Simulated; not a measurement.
A relaxation of the atoms of TlI (P4mm, 2 atoms in the cell) with the unnamed code.

Method of the run: LDA (PW92), default PAW files made with PBE (plane waves; the unnamed code).

The change in words: one atom moved by 0.15 angstrom; relax: default → atoms; relax.f_tol: default → 0.2 eV/Å. Reference geometry:
```xyz
2
Lattice="4.2594 0.0000 0.0000 0.0000 4.2594 0.0000 0.0000 0.0000 4.2594" Properties=species:S:1:pos:R:3 pbc="T T T"
Tl     0.0000     0.0000     0.0000
I      2.1297     2.1297     2.1297
```

Reference input (self-consistent single point, DFT, LDA (PW92), plane waves, default PAW files made with PBE): basis.ecutwfc = 420 eV; kpoints.mp_grid.grid = 6 6 6; hamiltonian.xc = lda; hamiltonian.pseudopotentials = {kind: paw} (the program's default PAW files); scf.occupations.method = fixed. This run's input differs from it in these lines:

```diff
@@ -6,3 +6,3 @@
   atoms:
-    - { symbol: Tl, position: [0.00000000, 0.00000000, 0.00000000] }
+    - { symbol: Tl, position: [0.00000000, 0.00000000, 0.03521600] }
     - { symbol: I, position: [0.50000000, 0.50000000, 0.50000000] }
@@ -17,2 +17,4 @@
   occupations: { method: fixed }
+relax:
+  f_tol: 0.2
 output:
```

The program printed (abridged):

```
   [... SCF lines of the steps left out ...]
relax step   1: F+E_penalty+E_count = -18503.41737796 eV  Δ(F+E_penalty+E_count) = +0.000e0 eV  max|allowed force component| = 2.500e-2 eV/Å  Δτ_max = 0.0000 Å  (6 SCF iters, dr2 threshold 1.00e-4 eV, accepted)
relax step   2: F+E_penalty+E_count = -18503.41737796 eV  Δ(F+E_penalty+E_count) = -6.057e-9 eV  max|allowed force component| = 2.495e-2 eV/Å  Δτ_max = 0.0000 Å  (2 SCF iters, accepted)
relax step   3: F+E_penalty+E_count = -18503.41765644 eV  Δ(F+E_penalty+E_count) = -2.785e-4 eV  max|allowed force component| = 2.592e-2 eV/Å  Δτ_max = 0.0055 Å  (4 SCF iters, accepted)
relax step   4: F+E_penalty+E_count = -18503.42155125 eV  Δ(F+E_penalty+E_count) = -3.895e-3 eV  max|allowed force component| = 2.748e-2 eV/Å  Δτ_max = 0.1460 Å  (7 SCF iters, accepted)
the relaxation is at rest under the 8 symmetry operations that the run kept from its start: a minimum is not shown …
Free energy (F): -18503.421551 eV
Internal energy: -18503.421551 eV  (E = F + TS)
E sigma→0 (E₀):  -18503.421551 eV
Fermi energy:    5.362395 eV
--- Forces (eV/Å), atoms counted from 1 ---
  atom   1  Tl     0.00000000     0.00000000    -0.02746700
  atom   2  I     -0.00000000     0.00000000     0.02749009
--- Stress (GPa, compression-positive) ---
       -2.154249       0.000000      -0.000000
        0.000000      -2.154249       0.000000
       -0.000000       0.000000      -1.804306
  P = ⅓ Tr σ = -2.0376 GPa (-20.376 kbar)
  The stress holds the Pulay correction. Without it, at fixed plane waves, as pw.x and ABINIT print it: P = -2.0656 GPa
--- Relaxed structure (4 steps of the walk, 4 accepted, 0 SCFs on fresh bases) ---
  F+E_penalty+E_count = -18503.42155125 eV   max|allowed force component| = 2.748e-2 eV/Å
  atoms:
    - { symbol: Tl, position: [1.1303995235405375e-35, 0.0, 0.07076676978428804] }
    - { symbol: I, position: [0.5, 0.5, 0.46444923021571194] }
```

The run converged.  The full log also holds: “iter 5 did not close the SCF: its close was put off for the readings that it lacked (scf_convergence_deferred on its scf_iter line)”.

Summary of the result:
```
Item                                                      Result
------------------------------------------------  --------------
Free energy E − TS (on the zero of these files)   -18503.4216 eV
Top of the valence band (on the code's own zero)         5.36 eV
Gap on the k-point mesh                                  1.65 eV
Pressure                                               -2.04 GPa
Largest force (vector length)                         0.027 eV/Å
Relaxation steps                                               4
```

The starting cell comes from a database of computed structures (which also holds hypothetical and non-ambient phases and stackings), without a prior relaxation at this level. Its lattice was rescaled by up to half a per cent. For this run, on top of that: one atom moved by 0.15 angstrom. Spin-orbit coupling is off. The relaxation keeps the symmetry of its start, so its end need not be a minimum. The unnamed code's pressure includes its estimate of the finite-basis (Pulay) stress.

Keys are those of the unnamed code.
